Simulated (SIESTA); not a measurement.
Worked example: relaxation of the atoms of Be3Ir (I4/mmm, lowered to I4mm by the displaced atom at the start; 4 atoms in the cell) in SIESTA.

Method of the run: LDA PW92, numerical atomic orbitals DZP, PseudoDojo LDA standard norm-conserving potentials (rewritten from UPF to PSML) (SIESTA).

The change in words: one atom moved by 0.15 angstrom; MD.TypeOfRun: default → Broyden; MD.Steps: default → 40; MD.MaxForceTol: default → 0.02 eV/Ang. Reference geometry:
```
CELL_PARAMETERS angstrom
     -1.62345     1.62345     3.60744
      1.62345    -1.62345     3.60744
      1.62345     1.62345    -3.60744
ATOMIC_POSITIONS crystal
  Be 0.75000 0.25000 0.50000
  Be 0.25000 0.75000 0.50000
  Be 0.50000 0.50000 0.00000
  Ir 0.00000 0.00000 0.00000
```

Reference input (self-consistent single point, DFT, LDA PW92, numerical atomic orbitals DZP, PseudoDojo LDA standard norm-conserving potentials (rewritten from UPF to PSML)): XC.functional = LDA; XC.authors = PW92; potentials = PseudoDojo LDA standard; PAO.BasisSize = DZP; PAO.EnergyShift = 0.01 Ry; MeshCutoff = 300 Ry; kgrid.MonkhorstPack = 7 7 7; OccupationFunction = FD; ElectronicTemperature = 1160.45 K; PAO.Polarization.NonPerturbative = true; MaxSCFIterations = 150; SCF.Mixer.Method = Pulay. This run's input differs from it in these lines:

```diff
@@ -20,3 +20,3 @@
      3.067879656    0.000000000    3.408538695  1
-     0.000000000    0.000000000    6.817077390  1
+     0.000000000   -0.000000000    7.100531468  1
      0.000000000    0.000000000    0.000000000  2
@@ -44,2 +44,5 @@
 Diag.ParallelOverK           true
+MD.TypeOfRun                 Broyden
+MD.Steps                     40
+MD.MaxForceTol               0.02 eV/Ang
 WriteForces                  true
```

Log, with long lists cut:

```
        iscf     Eharris(eV)        E_KS(eV)     FreeEng(eV)     dDmax    Ef(eV) dHmax(eV)
   scf:    1    -4027.992932    -4201.240494    -4201.283586  6.634045 -6.105803 41.677899
   scf:    2    -4265.221324    -4236.662602    -4236.723693  3.165988 -7.408246 25.148989
   scf:    3    -4258.713395    -4256.170535    -4256.220795  2.797119-10.107508  1.189399
   scf:    4    -4256.133077    -4256.225542    -4256.280111  0.192566 -9.917716  1.381427
   scf:    5    -4256.280569    -4256.266811    -4256.321220  0.059278 -9.983985  0.110675
   [... 2 lines left out ...]
   scf:    8    -4256.267357    -4256.267338    -4256.321983  0.001440 -9.988757  0.005436
   scf:    9    -4256.267299    -4256.267321    -4256.321980  0.000956 -9.988055  0.010397
   scf:   10    -4256.267356    -4256.267340    -4256.321984  0.000874 -9.988922  0.000274
   scf:   11    -4256.267340    -4256.267340    -4256.321984  0.000004 -9.988931  0.000245
SCF Convergence by DM+H criterion
max |DM_out - DM_in|         :     0.0000040753
max |H_out - H_in|      (eV) :     0.0002446089
SCF cycle converged after 11 iterations

Using DM_out to compute the final energy and forces

siesta: E_KS(eV) =            -4256.2673

siesta: E_KS - E_eggbox =     -4256.2673

siesta: Atomic forces (eV/Ang):
     1    0.000307   -0.000315    0.219600
     2   -0.000315    0.000307    0.219600
     3    0.000376    0.000376   -0.155693
     4    0.000335    0.000335   -0.284257
   Tot    0.000703    0.000703   -0.000750
   Max    0.284257
   Res    0.129580    sqrt( Sum f_i^2 / 3N )
   Max    0.284257    constrained

Stress tensor Voigt[x,y,z,yz,xz,xy] (kbar):       88.61       88.61      113.69       -0.10       -0.10        0.11
(Free)E + p*V (eV/cell)    -4258.6237
   [... lines left out ...]
outcell: Cell volume (Ang**3)        :     38.0310
        iscf     Eharris(eV)        E_KS(eV)     FreeEng(eV)     dDmax    Ef(eV) dHmax(eV)
siesta: FreeEng =     -4256.332394
siesta: Cell volume =         38.031045 Ang**3
siesta:         -96.86135404        -96.67290047  kBar
   [... lines left out ...]
              0.148   1.700   1.722   1.559   1.722   1.664  -0.144  -0.174

             -0.077  -0.174  -0.136

mulliken: Qtot =       29.000

Mulliken Atomic Populations:
Atom #   charge [q] valence [e]  Species
     1    -0.213104    4.213104  Be
     2    -0.213104    4.213104  Be
     3    -0.307317    4.307317  Be
     4     0.733524   16.266476  Ir
 Total     0.000000
```

The run converged. 

Summary of the result:
```
Item                                         Result
------------------------------------  -------------
Free energy E − TS                    -4256.3324 eV
Fermi level (on the code's own zero)       -9.98 eV
Pressure                                  -9.69 GPa
Largest force (vector length)            0.024 eV/Å
Relaxation steps                                  7
```

The starting cell comes from a database of computed structures (which also holds hypothetical and non-ambient phases and stackings), without a prior relaxation at this level. Its lattice was rescaled by up to half a per cent. For this run, on top of that: one atom moved by 0.15 angstrom. Spin polarisation is off. Values carry the incompleteness of an atom-centred basis.

Cost on one core of a shared machine: roughly 2 min.
